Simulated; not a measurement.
Subject: the energy of the planar defects of cell A: its excess over the perfect crystal divided by two times its cross-section, so a mean of the two. Reaction: 12 AlRu (CsCl type) → cell A.

Cell A: a periodic cell of AlRu (CsCl type, Pm-3m) with two planar defects parallel to (110), composition Al12Ru12, 12.8 Å² in cross-section and 25.9 Å long, its in-plane vectors held at the host's; spin state with PBE: run without spin, k-point mesh 15×11×2.
```yaml
crystal:
  lattice:
    - [3.00464, 0.00000, 0.00000]
    - [0.00000, 4.24920, 0.00000]
    - [0.00000, 0.00000, 25.89461]
  atoms:
    - { symbol: Ru, position: [0.00000, 0.00000, 0.99995] }
    - { symbol: Al, position: [0.50000, 0.50000, 0.00547] }
    - { symbol: Ru, position: [0.00000, 0.50000, 0.08488] }
    - { symbol: Al, position: [0.50000, 0.00000, 0.08582] }
    - { symbol: Ru, position: [0.00000, 0.00000, 0.16740] }
    - { symbol: Al, position: [0.50000, 0.50000, 0.16718] }
    - { symbol: Ru, position: [0.00000, 0.50000, 0.24926] }
    - { symbol: Al, position: [0.50000, 0.00000, 0.24948] }
    - { symbol: Ru, position: [0.00000, 0.00000, 0.33179] }
    - { symbol: Al, position: [0.50000, 0.50000, 0.33085] }
    - { symbol: Ru, position: [0.00000, 0.50000, 0.41672] }
    - { symbol: Al, position: [0.50000, 0.00000, 0.41120] }
    - { symbol: Al, position: [0.00000, 0.00000, 0.50547] }
    - { symbol: Ru, position: [0.50000, 0.50000, 0.49995] }
    - { symbol: Al, position: [0.00000, 0.50000, 0.58582] }
    - { symbol: Ru, position: [0.50000, 0.00000, 0.58488] }
    - { symbol: Al, position: [0.00000, 0.00000, 0.66718] }
    - { symbol: Ru, position: [0.50000, 0.50000, 0.66740] }
    - { symbol: Al, position: [0.00000, 0.50000, 0.74948] }
    - { symbol: Ru, position: [0.50000, 0.00000, 0.74926] }
    - { symbol: Al, position: [0.00000, 0.00000, 0.83085] }
    - { symbol: Ru, position: [0.50000, 0.50000, 0.83179] }
    - { symbol: Al, position: [0.00000, 0.50000, 0.91120] }
    - { symbol: Ru, position: [0.50000, 0.00000, 0.91672] }
```

Reference: AlRu (CsCl type, Pm-3m), 2 atoms in the cell, the relaxed perfect crystal repeated, atoms not moved again; spin state with PBE: run without spin, k-point mesh 15×11×22 on the run's own vectors.

Computed with an electronic-structure code (plane waves, PAW), the program's default PAW set, cutoff 420 eV, 500 eV for r2SCAN. The structures are at rest with PBE, within the held lattices; other levels are single points on them. Neutral cells; Fermi-Dirac smearing of at most 0.10 eV in the solids, energies taken to zero width. The lattices are those relaxed with PBE, so at other levels the solids can be strained, which adds to the spread. Larger cells are relaxed from a start prepared with the learned potential CHGNet till forces fall under 0.03 eV/Å, which some starts already meet. A dispersion term (D3(BJ), or D4 for r2SCAN) was computed beside these levels and is taken off wherever the name lacks it. The PAW files were made for PBE and serve at the other functionals too. Space groups of crystals are read within 0.01 Å. No zero-point or thermal terms. Cells are local rest points, mostly with their start's symmetry. Values are for these cell sizes. The meshes may leave some tens of mJ/m² unsettled. Cell A has symmetry Imma within 0.02 Å and got no random move, so less symmetric positions, which may lie lower, weren't tried. Values are rounded to 10 mJ/m².

Task: Estimate the value that PBE returns for this input.

Result: 680 mJ/m², for 12 AlRu (CsCl type) → cell A.

Task: What do the other levels give, and how wide is the spread?

Result: 
```json
[
 {"Functional": "r2SCAN", "value (mJ/m²)": "710", "less PBE": "30"}
]
```

The levels shown span only 30 mJ/m², too little to tell them apart.

The program is a first-principles code.
